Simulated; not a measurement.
Start of a relaxation of Pb-slab on HfS2 (a run towards one local minimum of the spacing) (HfS2 octahedral (1T); facing atoms over hollows or bridges; layers strained to one cell):

```xyz
7
Lattice="3.6177 0.0000 0.0000 -1.8089 3.1330 0.0000 0.0000 0.0000 32.3910" Properties=species:S:1:pos:R:3 pbc="T T T"
S      1.8089     1.0443     9.0000
Hf     0.0000     0.0000    10.4500
S      0.0000     2.0887    11.9000
Pb     1.8089     1.0443    14.8000
Pb     0.0000     0.0000    17.6637
Pb     0.0000     2.0887    20.5273
Pb     1.8089     1.0443    23.3910
```

All values below come from PBE+D3(BJ) (plane waves to 420 eV, PAW). No spin–orbit coupling. Its k-point mesh 15×15×1, Fermi–Dirac width 0.05 eV. A dipole correction is on.

Held fixed: the whole cell; x and y of atoms 6, 7 are held; free forces relaxed under 0.012 eV/Å.

**Question.** What does it relax into, and how much energy is released?

**Answer.** The energy falls by 0.025 eV, and the end has space group P3m1, which the start had and the run cannot lower; the largest move of an atom within the cell is 0.114 Å (Pb4).

```xyz
7
Lattice="3.6177 0.0000 0.0000 -1.8089 3.1330 0.0000 0.0000 0.0000 32.3910" Properties=species:S:1:pos:R:3 pbc="T T T"
S      1.8089     1.0443     9.0066
Hf     0.0000     0.0000    10.4469
S      0.0000     2.0887    11.9394
Pb     1.8089     1.0443    14.9144
Pb     0.0000     0.0000    17.6497
Pb     0.0000     2.0887    20.4625
Pb     1.8089     1.0443    23.3124
```
